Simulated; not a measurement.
Terminations of the (111) surface of fcc Pt, measured from the surface 'clean 1x1'. Atoms come from or go to: Al: fcc Al, Ge: germanium, Ir: fcc Ir, Mg: hcp Mg, Mn: fcc-type Mn, layered antiferromagnet, Ni: fcc Ni, ferromagnetic, Pd: fcc Pd, Pt: fcc Pt, Re: hcp Re, Sc: hcp Sc, Sn: beta tin, W: bcc W. ΔE is the energy of forming the row's surface from that one (negative: more stable at these reservoirs); the vacuum level's shift is aligned on the shared bottom. No zero-point or thermal terms. These are constructed structures in small cells; real faces may alloy, dewet or reconstruct in larger ones, and not all known structures of the face are among them. Slabs of six planes, about 11 Å thick before any layer is added or row removed, Fermi-Dirac smearing of 0.1 eV. Bottom of the slabs: a bare face, its two planes held. Relaxed from the named starts with such symmetry as they have, on meshes of like density; energies extrapolated to zero smearing; no spin-orbit coupling, no U. Spin-polarised runs, if any, are marked in brackets, and their order is one that fits the cell; the others ran without spin. A dash marks a value that is undefined for that row (no clear gap, or no work function of a gapped slab) or was not read reliably on its mesh.

Method: PBE (plane waves to 420 eV, PAW).

```tsv
surface	atoms added per 1x1	ΔE per 1x1 (eV)	shift of the vacuum level (eV)	work function (eV)
a pseudomorphic layer of Sn in the host's stacking	+1 Sn	0.01	-2.04	3.64
one row in 2 of the top plane missing	-0.5 Pt	___	-0.79	4.90
a pseudomorphic layer of Re in the host's stacking	+1 Re	0.61	-0.22	5.47
a layer of Pd in place of the third plane	+1 Pd, -1 Pt	-0.07	0.00	5.70
a pseudomorphic layer of Sc in the host's stacking	+1 Sc	-0.41	-1.62	4.05
a pseudomorphic layer of Ge in the host's stacking	+1 Ge	-0.60	-1.27	4.41
a pseudomorphic layer of Mn in the host's stacking [spin, 4.2 μB a cell]	+1 Mn	0.13	-1.36	4.31
a layer of Ni in place of the second plane [spin, 1.5 μB a cell]	+1 Ni, -1 Pt	___	-0.33	5.36
a layer of Al in place of the third plane	+1 Al, -1 Pt	-2.02	0.23	5.94
a layer of W in place of the second plane	-1 Pt, +1 W	___	-1.03	4.70
a pseudomorphic layer of Mg in the host's stacking	+1 Mg	-0.75	-1.53	4.14
a pseudomorphic layer of Ir in the other hollow	+1 Ir	0.70	-0.03	5.65
```

Question: Fill in the missing entries.

Answer: 
- one row in 2 of the top plane missing, ΔE per 1x1 (eV): 0.37
- a layer of Ni in place of the second plane [spin, 1.5 μB a cell], ΔE per 1x1 (eV): -0.24
- a layer of W in place of the second plane, ΔE per 1x1 (eV): -0.58
